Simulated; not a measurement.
Take MgTe in the zinc blende structure (space group F-43m, No. 216; a = 6.5094 Å) as the base. Axes: x, y, z lie along the cube axes.

Calculations: PBE, PAW, 420 eV (without spin-orbit coupling).

Strains are applied to the cell and any free atomic positions relax; under biaxial strain the out-of-plane vector relaxes too.

One change was made to it. Results:

```csv
quantity,base,after
electron mass,0.17 mₑ (at Γ),0.17 mₑ (at Γ)
hole mass,–,"0.20 mₑ out of plane, 0.90 mₑ in plane (at Γ)"
"valence-band top at Γ (three highest levels, from the VBM)","0.00, 0.00, 0.00 eV","0.00, -0.06, -0.06 eV"
volume per atom,34.48 Å³,34.70 Å³
energy relative to the base (free energy F),0 meV/atom,+0.8 meV/atom
```

Task: Which change produced these results?
(A) biaxial strain +1.50 %, plane normal [001], relaxed out of plane
(B) biaxial strain +2.50 %, plane normal [001], relaxed out of plane
(C) biaxial strain +1.00 %, plane normal [001], relaxed out of plane

Result: C, biaxial strain +1.00 %, plane normal [001], relaxed out of plane. For comparison, the valence-band top at Γ in the other runs: biaxial strain +2.50 %, plane normal [001], relaxed out of plane gives 0.00, -0.14, -0.14 eV; biaxial strain +1.50 %, plane normal [001], relaxed out of plane gives 0.00, -0.09, -0.09 eV.

Spin-orbit coupling, missing from the scalar runs, can matter with Te. The levels and masses belong to the bands next to the band gap. Effective masses come from finite differences of ±0.01 Å⁻¹. Stability against distortions was not tested.
